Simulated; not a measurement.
A periodic model of amorphous carbon (C64):

```xyz
64
Lattice="8.4701 0.2781 -0.1218 0.2781 8.2318 0.0718 -0.1218 0.0718 8.5668" Properties=species:S:1:pos:R:3 pbc="T T T"
C      5.4905     7.0413     2.9911
C      6.6348     1.6500     2.2872
C      7.4103     5.6680     7.1009
C      1.5382     6.2902     5.1610
C      3.2729     3.9638     0.9722
C      0.0719     2.0773     3.6965
C      3.2297     7.7602     7.2362
C      7.5464     8.4765     6.4407
C      7.5504     1.1266     1.3270
C      1.8246     0.4800     6.9011
C      3.7827     7.6705     0.0765
C      0.5742     6.4982     4.0546
C      7.7009     7.2960     4.1547
C      3.3942     1.8019     3.9708
C      3.2674     1.8602     5.3553
C      4.1813     4.7259     3.2207
C      1.1580     5.0014     0.5518
C      3.3580     8.1577     2.4769
C      1.3024     0.2995     0.6873
C      4.9187     8.1510     2.1519
C      7.7396     6.3016     2.1098
C      5.0449     3.6588     3.5236
C      1.9819     1.5253     6.0089
C      3.7260     3.1561     7.4252
C      5.6542     1.4342     8.1973
C      2.8910     6.7761     4.9936
C      3.8263     7.0697     6.1527
C      1.0256     1.2446     2.9704
C      6.0909     6.5638     0.1776
C      7.9190     5.1787     5.8226
C      3.3108     6.9792     3.5772
C      5.1538     1.4746     2.0931
C      5.3251     7.0666     6.3534
C      0.9479     5.1863     5.8617
C      6.0968     6.2616     7.3439
C      0.6142     5.8670     2.7756
C      0.7711     0.4283     7.9020
C      1.5851     5.2107     1.9672
C      2.5753     3.9803     7.3177
C      7.8711     0.6610     7.5397
C      4.4688     6.1683     3.3585
C      8.1905     5.7020     8.4204
C      1.2248     2.7791     5.7517
C      7.1516     2.4964     3.2265
C      4.1950     2.2508     6.4448
C      2.4186     1.0766     3.1461
C      5.0432     7.3920     0.7101
C      7.3620     6.1408     0.7862
C      6.4784     3.5710     3.9787
C      4.1889     3.0569     0.2762
C      2.8569     8.0882     1.0592
C      5.0021     2.0238     0.6585
C      7.2722     8.1488     5.1937
C      0.1783     2.8709     4.8134
C      0.4434     0.7108     1.7424
C      7.0751     0.9173     0.0097
C      6.9082     6.8788     3.0854
C      2.9922     4.5790     2.2099
C      7.5028     4.0962     4.8717
C      6.0529     8.3939     6.1413
C      4.4982     2.3040     3.1956
C      2.1856     4.4488     8.5569
C      5.2204     1.3664     6.8095
C      1.6491     3.9962     6.2609
```

The numbers are results of PBE, scalar-relativistic without spin-orbit coupling (plane waves to 420 eV, PAW), not measurements.

It comes from a melt-quench run on a machine-learned potential (CHGNet), relaxed afterwards by DFT. The hot cell started wider than the set density and was brought back towards it in steps. It is the lowest in DFT energy of 2 quenches. It is a model cell: composition and starting density were chosen by hand, and all elements were melted together. No dispersion term was used. A short ab initio anneal came between quench and relaxation. Its density started from a set value of 2.14 and ended at 2.14 g/cm³. Cooling (nominally 410 K/ps over its main leg) ran many orders faster than in experiment, which tends to leave more defects and strain. Values belong to this one cell and scatter from quench to quench. The volume was held where the preparation left it and the shape relaxed, at a PBE pressure of -3.1 GPa (tension). Stress components on the final sampling reach 3.5 GPa. On a 2×2×2 Γ-centred mesh force components of up to 0.42 eV/Å stay, since the relaxation ran on one k-point at (1/4, 1/4, 1/4).

Cut-offs for bonds: C-C 1.76 Å.

Task: Give the coordination numbers, mean bond lengths and angles.

Result: 
| Quantity | Result |
|---|---|
| Mean coordination of C | 3.06 (60 with 3, 4 with 4) |
| Mean C-C bond | 1.458 Å (spread 0.060 Å, 98 counted) |
| Bond angle at C | mean 118.2°, spread 12.8° |

Task: Which atoms depart from the most common coordination of their element?

Result: C18 has 4 (C51 1.51 Å, C46 1.52 Å, C20 1.59 Å, C31 1.61 Å); C20 has 4 (C1 1.50 Å, C18 1.59 Å, C47 1.63 Å, C32 1.64 Å); C32 has 4 (C2 1.50 Å, C61 1.53 Å, C52 1.54 Å, C20 1.64 Å); C60 has 4 (C63 1.52 Å, C8 1.53 Å, C33 1.53 Å, C53 1.56 Å).
